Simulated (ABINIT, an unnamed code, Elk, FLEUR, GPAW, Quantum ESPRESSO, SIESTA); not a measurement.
**One structure in several programs: CdF2 (P1, 3 atoms in the cell)**

Self-consistent single point, at a second geometry (atoms moved at random). First geometry:

```yaml
crystal:
  lattice:
    - [0.00000, 2.69500, 2.69500]
    - [2.69500, 0.00000, 2.69500]
    - [2.69500, 2.69500, 0.00000]
  atoms:
    - { symbol: Cd, position: [0.00000, 0.00000, 0.00000] }
    - { symbol: F, position: [0.25000, 0.25000, 0.25000] }
    - { symbol: F, position: [0.75000, 0.75000, 0.75000] }
```

Second geometry:
```
CdF2
1.0
    0.00000     2.69500     2.69500
    2.69500     0.00000     2.69500
    2.69500     2.69500     0.00000
Cd F
1 2
Direct
  0.00576   0.00488   0.99040
  0.24562   0.25152   0.24343
  0.74862   0.74360   0.76618
```

Shared settings, as the unnamed code writes them: kpoints.mp_grid.grid = 7 7 7; scf.occupations.method = fermi_dirac; scf.occupations.width = 0.05 eV. Potentials and cutoffs stand in the table.

```tsv
code	model	ΔF from the first geometry (meV/atom)	largest force (eV/Å)	gap on the mesh (eV)	cutoff
GPAW	PBE, GPAW PAW datasets PBE (gpaw-data 1.0.1)	5.5	0.326	3.094	900 eV
Quantum ESPRESSO	PBE, SSSP 1.1.2 efficiency (PBE) pseudopotentials	5.7	0.336	3.072	45 Ry
Elk	PBE, all-electron FP-LAPW, Elk's shipped species files, default APW+lo basis	5.8	–	3.166	rgkmax 7
unnamed code	PBE, default PAW files	5.5	0.329	3.127	420 eV
SIESTA	GGA PBE, numerical atomic orbitals TZP, PseudoDojo PBE standard norm-conserving potentials (rewritten from UPF to PSML)	6.3	0.378	3.176	grid 350 Ry
ABINIT	PBE, PAW (JTH v2.0 PBE PAW)	5.5	0.330	3.098	24 Ha
FLEUR	PBE, all-electron FLAPW (FLEUR), scalar-relativistic valence	6.0	0.347	3.234	Kmax 4.1 1/bohr
```

Size of the force on each atom (eV/Å): Sizes of forces hide their directions.

```json
[
 {"code": "GPAW", "Cd1": "0.218", "F2": "0.227", "F3": "0.326"},
 {"code": "Quantum ESPRESSO", "Cd1": "0.234", "F2": "0.231", "F3": "0.336"},
 {"code": "unnamed code", "Cd1": "0.222", "F2": "0.229", "F3": "0.329"},
 {"code": "SIESTA", "Cd1": "0.271", "F2": "0.256", "F3": "0.378"},
 {"code": "ABINIT", "Cd1": "0.224", "F2": "0.228", "F3": "0.330"},
 {"code": "FLEUR", "Cd1": "0.241", "F2": "0.246", "F3": "0.347"}
]
```

A dash marks a value that a program does not give, or that is left out as unsure.

Gaps are read on the mesh.

The spread over the programs that give each value: ΔF from the first geometry within 0.8 meV/atom; largest force within 0.052 eV/Å; gap on the mesh within 0.162 eV.

SIESTA uses small atom-centred bases, whose incompleteness enters pressures, forces and empty levels differently from a plane-wave cutoff. Elk and FLEUR treat all electrons, but the usual bases taken here (sphere radii, linearisation, local orbitals, empty states) were not tested for convergence, so the values are no reference for the others. In the gap, FLEUR (by 0.138) lies more than 0.12 eV from the median of the plane-wave programs.

The starting cell has typed, rounded lattice constants, without a prior relaxation at this level. For this run, on top of that: atoms moved at random.

Left out of this page: CP2K (unsound by tests on forces, stress, charge or solver warnings).

Keys are those of the unnamed code.
